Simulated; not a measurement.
Start of a relaxation of bcc W (0 0 1) on zinc-blende InAs (0 0 1) (film strained to the substrate, faces as cut), prepared with a machine-learned potential:

```
CELL_PARAMETERS angstrom
      4.37394     0.00000    -0.05978
      0.00000     4.37394     0.05156
     -0.41072     0.29851    26.27774
ATOMIC_POSITIONS crystal
  As 0.91260 0.53244 0.14111
  As 0.62879 0.13077 0.02255
  As 0.01071 0.49482 0.37781
  As 0.48555 0.00739 0.25971
  As 0.04395 0.18199 0.60347
  As 0.53043 0.05559 0.49454
  In 0.97643 0.01636 0.20083
  In 0.38785 0.64131 0.08163
  In 0.02034 0.98338 0.43701
  In 0.50060 0.49922 0.31910
  In 0.54380 0.56535 0.55799
  W  0.06261 0.16991 0.71682
  W  0.56266 0.67049 0.71728
  W  0.05177 0.67717 0.65332
  W  0.55232 0.17793 0.65411
  W  0.08447 0.15325 0.84384
  W  0.58409 0.65336 0.84376
  W  0.07359 0.66227 0.78114
  W  0.57368 0.16218 0.78099
  W  0.11368 0.13546 0.97066
  W  0.60526 0.63736 0.97126
  W  0.09646 0.64562 0.90812
  W  0.59835 0.14636 0.90819
```

All values below come from PBE (plane waves to 420 eV, PAW). Scalar-relativistic, without spin–orbit coupling; the runs are not spin-polarised. Its k-point mesh 7×7×1, Fermi–Dirac width 0.05 eV.

Held fixed: cell quantities a, b, gamma; free forces relaxed under 0.04 eV/Å.

Task: What does it relax into, and how much energy is released?

Result: The energy falls by 0.819 eV, and the end has space group P1.

```
CELL_PARAMETERS angstrom
      4.37083     0.00070    -0.17536
     -0.00134     4.37424     0.00167
     -1.11456     0.00735    25.55991
ATOMIC_POSITIONS crystal
  As 0.80105 0.60810 0.13209
  As 0.74531 0.10878 0.02843
  As 0.92520 0.60647 0.37570
  As 0.36649 0.10746 0.25443
  As 0.03531 0.10948 0.60176
  As 0.48492 0.10782 0.49799
  In 0.83718 0.10780 0.19380
  In 0.26642 0.60865 0.06531
  In 0.95468 0.10602 0.43624
  In 0.39550 0.60719 0.31502
  In 0.51744 0.60833 0.56461
  W  0.09272 0.10970 0.71990
  W  0.59222 0.60980 0.71856
  W  0.06196 0.60983 0.65628
  W  0.56306 0.11031 0.65877
  W  0.15435 0.10930 0.84607
  W  0.65428 0.60931 0.84591
  W  0.12418 0.60957 0.78400
  W  0.62409 0.10961 0.78407
  W  0.21706 0.10907 0.97340
  W  0.71458 0.60900 0.97138
  W  0.18612 0.60922 0.91130
  W  0.68588 0.10917 0.91023
```
